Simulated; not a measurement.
# A computed series for Co2C: pressure series

The reference is Co2C (space group Pnnm, No. 58; a = 4.3011 Å, b = 4.3141 Å, c = 2.8403 Å; non-magnetic).

Cell and atoms are relaxed at each pressure.

Computed with DFT with PBEsol, PAW potentials and a 420 eV plane-wave cutoff, without spin-orbit coupling.

Two rows of this table had their results exchanged by mistake.

```json
[
 {"pressure": "pressure −2 GPa", "volume per atom (Å³)": "8.85", "shortest distance (Å)": "1.881", "band gap": "zero"},
 {"pressure": "pressure −1 GPa", "volume per atom (Å³)": "8.81", "shortest distance (Å)": "1.879", "band gap": "zero"},
 {"pressure": "pressure 0.3 GPa", "volume per atom (Å³)": "8.77", "shortest distance (Å)": "1.876", "band gap": "zero"},
 {"pressure": "pressure 0.7 GPa", "volume per atom (Å³)": "8.76", "shortest distance (Å)": "1.876", "band gap": "zero"},
 {"pressure": "pressure 1.5 GPa", "volume per atom (Å³)": "8.74", "shortest distance (Å)": "1.874", "band gap": "zero"},
 {"pressure": "pressure 3 GPa", "volume per atom (Å³)": "8.57", "shortest distance (Å)": "1.862", "band gap": "zero"},
 {"pressure": "pressure 5 GPa", "volume per atom (Å³)": "8.64", "shortest distance (Å)": "1.867", "band gap": "zero"},
 {"pressure": "pressure 7.5 GPa", "volume per atom (Å³)": "8.70", "shortest distance (Å)": "1.871", "band gap": "zero"},
 {"pressure": "pressure 10 GPa", "volume per atom (Å³)": "8.51", "shortest distance (Å)": "1.858", "band gap": "zero"}
]
```

Problem. Which two?

Solution. The rows for pressure 3 GPa and pressure 7.5 GPa: the volume has to fall steadily with pressure, so 8.70 Å³ belongs to pressure 3 GPa and 8.57 Å³ to pressure 7.5 GPa.

Load acts through the strain it causes; cell and atoms are relaxed under it. Whether these cells are dynamically stable was not tested. Competing high-pressure phases were not computed. Starting moments died away, wholly or in part, for the base; another magnetic solution may exist. All final runs are without spin polarisation.
